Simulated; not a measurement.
A structure of Pt 3C slid on a slip plane off equilibrium:

```
CELL_PARAMETERS angstrom
      2.80865     0.00000     0.00000
     -1.40432     2.43236     0.00000
      0.00000     2.43236    20.63925
ATOMIC_POSITIONS crystal
  Pt 0.00000 0.00000 0.00000
  Pt 0.27778 0.55555 0.11111
  Pt 0.55555 0.11111 0.22222
  Pt 0.83333 0.66667 0.33333
  Pt 0.11111 0.22222 0.44444
  Pt 0.38889 0.77778 0.55556
  Pt 0.66667 0.33333 0.66667
  Pt 0.94444 0.88889 0.77778
  Pt 0.22222 0.44445 0.88889
```

These are PBE (plane waves to 420 eV, PAW) values and carry that method's errors. No spin–orbit coupling. Its k-point mesh 27×27×5, Fermi–Dirac width 0.1 eV.

Question: What forces act on the atoms (eV/Å, in the order given)?

Answer: 
```json
[
 {"atom": "Pt1", "Fx": "0.000", "Fy": "-0.688", "Fz": "2.085"},
 {"atom": "Pt2", "Fx": "0.000", "Fy": "-0.007", "Fz": "0.137"},
 {"atom": "Pt3", "Fx": "0.000", "Fy": "0.001", "Fz": "0.008"},
 {"atom": "Pt4", "Fx": "0.000", "Fy": "-0.010", "Fz": "0.004"},
 {"atom": "Pt5", "Fx": "0.000", "Fy": "0.000", "Fz": "0.000"},
 {"atom": "Pt6", "Fx": "0.000", "Fy": "0.010", "Fz": "-0.004"},
 {"atom": "Pt7", "Fx": "0.000", "Fy": "-0.001", "Fz": "-0.008"},
 {"atom": "Pt8", "Fx": "0.000", "Fy": "0.007", "Fz": "-0.137"},
 {"atom": "Pt9", "Fx": "0.000", "Fy": "0.688", "Fz": "-2.085"}
]
```
